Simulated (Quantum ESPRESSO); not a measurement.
A user runs Quantum ESPRESSO on ZrTi2H4 (Fd-3m, 14 atoms in the cell) and asks whether the run is sound. The aim is a self-consistent single point with DFT, LDA (PW92), plane waves, PseudoDojo standard norm-conserving (LDA) pseudopotentials.

Cell that was meant: a = 5.7496 Å, b = 5.7496 Å, c = 5.7496 Å, α = 60.00°, β = 60.00°, γ = 60.00°.

Part of the input:

```fortran
/
&SYSTEM
  ibrav = 0
  nat = 13
  ntyp = 3
  ecutwfc = 85
  occupations = 'smearing'
```

Output (repeated stretches shortened):

```
     Message from routine setup:
     using ibrav=0 with symmetry is DISCOURAGED, use correct ibrav instead
     G-vector sticks info
   [... lines left out ...]
                       cart. coord. in units 2pi/alat
        k(    1) = (   0.0000000   0.0000000   0.0000000), wk =   0.0160000
        k(    2) = (   0.1414214   0.1414214  -0.1414214), wk =   0.0960000
        k(    3) = (   0.2828427   0.2828427  -0.2828427), wk =   0.0960000
   [... 16 lines left out ...]

     Dense  grid:    95801 G-vectors     FFT dimensions: (  64,  64,  64)

     Initial potential from superposition of free atoms

     starting charge      78.9906, renormalised to      79.0000
     Self-consistent Calculation

     iteration #  1     ecut=    85.00 Ry     beta= 0.70

     total energy              =    -685.39642781 Ry
     estimated scf accuracy    <       1.19770515 Ry

     iteration #  2     ecut=    85.00 Ry     beta= 0.70

     total energy              =    -684.03445601 Ry
     estimated scf accuracy    <      17.32044289 Ry

     iteration #  3     ecut=    85.00 Ry     beta= 0.70

     total energy              =    -685.89688130 Ry
     estimated scf accuracy    <       0.44908703 Ry

   [... 14 blocks of this kind left out ...]

     iteration # 18     ecut=    85.00 Ry     beta= 0.70

     total energy              =    -686.01337045 Ry
     estimated scf accuracy    <       0.00000003 Ry

     iteration # 19     ecut=    85.00 Ry     beta= 0.70
     End of self-consistent calculation

     the Fermi energy is    11.5335 ev

!    total energy              =    -686.01337045 Ry
     estimated scf accuracy    <          3.7E-11 Ry
     smearing contrib. (-TS)   =       0.00217402 Ry
     internal energy E=F+TS    =    -686.01554447 Ry

     convergence has been achieved in  19 iterations

     Forces acting on atoms (cartesian axes, Ry/au):

     atom    1 type  1   force =     0.00582632    0.00582632    0.00582632
     atom    2 type  1   force =     0.00137086    0.00137086    0.00137086
     atom    3 type  2   force =     0.00076791    0.00076791   -0.00733202
     atom    4 type  2   force =     0.00076791   -0.00733202    0.00076791
   [... lines left out ...]

     Total force =     0.017716     Total SCF correction =     0.000031

          total   stress  (Ry/bohr**3)                   (kbar)     P=      -71.05
  -0.00048302  -0.00001632  -0.00001632          -71.05       -2.40       -2.40
  -0.00001632  -0.00048302  -0.00001632           -2.40      -71.05       -2.40
  -0.00001632  -0.00001632  -0.00048302           -2.40       -2.40      -71.05

   JOB DONE.
```

Question: Can these results be used? Check the input.

Answer: The run is not sound. The fault is an atom count that does not match the list of atoms. The program trusts the stated count: too many runs off the end of the list, too few drops the atoms at the end of the list, here one H, with only a warning in the log. To fix it, make the count match the list. The run converged in 19 iterations without an error; against the sound input the pressure goes from -6.50 to -7.11 GPa and the largest force goes from 0.007 to 0.259 eV/Å. The full log also holds: “Warning: card H     7.2716150764    7.2716150764    7.2716150764 ignored”.

The sound input it was made from differs as follows (other fixes are possible):
```diff
-  nat = 13
+  nat = 14
```

With that input, the run converged in 16 iterations: free energy E − TS -9350.7548 eV; Fermi level (on the code's own zero) 11.72 eV; pressure -6.50 GPa; largest force (vector length) 0.007 eV/Å (DFT, LDA (PW92), plane waves, PseudoDojo standard norm-conserving (LDA) pseudopotentials).

On the sound input: the starting cell comes from a database of computed structures (which also holds hypothetical and non-ambient phases and stackings), without a prior relaxation at this level. Spin polarisation is off. With a pressure of about -6 GPa the cell is away from its equilibrium volume at this level.
